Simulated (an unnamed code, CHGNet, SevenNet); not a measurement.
**SrTiO₃ (I4/mcm, No. 140, 10 atoms in the cell; start mp-4651): properties by level of theory**

| level (code) | lattice parameter a (Å) | lattice parameter c (Å) |
|---|---|---|
| CHGNet 0.3.0 | 5.571 | 7.901 |
| SevenNet-0 | 5.567 | 7.908 |
| SevenNet-l3i5 | 5.566 | 7.907 |
| PBEsol (unnamed code) | [?] | [?] |

Question: Fill in the missing entries.

Answer: 
- PBEsol (unnamed code), lattice parameter a (Å): 5.487
- PBEsol (unnamed code), lattice parameter c (Å): 7.809

Caveats: the relaxation could not lower the start's symmetry, so the cell can be a saddle point above a distorted one (CHGNet 0.3.0, SevenNet-0, SevenNet-l3i5, PBEsol). The unnamed code's density-functional and Hartree–Fock values are scalar-relativistic unless marked +SOC, with PAW data made under PBE.

Static lattice: no zero-point or thermal effects.

A start named mp-… is a Materials Project structure, which need not be a measured phase.
